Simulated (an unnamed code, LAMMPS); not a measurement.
Σ51 (1 1 10) [1-10] symmetric tilt, annealed from start 1, in Al (fcc)

Cell 28.86 × 17.15 × 26.16 Å, Al768, 768 atoms. Prepared with Mendelev's EAM (Al_mm.eam.fs) in LAMMPS: 40 ps at 600 K, cooling over 40 ps and minimisation with the cell free along the normal, at the potential's lattice parameter; then scaled to the PBE one. 

The numbers are results of PBE, support functions at accuracy medium on the grid of 420 eV (PAW; the unnamed code), not measurements.

Basis: localised support functions (accuracy medium) on a full density matrix. k-points: zone centre alone; occupations: Fermi-Dirac, 0.10 eV; spin polarisation not allowed. Scalar-relativistic, no spin-orbit coupling.

```yaml
coordination (neighbours within 3.308 Å): 12.5 % 11-fold, 87.5 % 12-fold
Al-Al bonds, mean ± spread: 2.877 ± 0.074 Å
pressure: -0.73 GPa
cost_of_the_final_run: roughly 90 core-minutes, 11 SCF iterations, 14 GiB
```
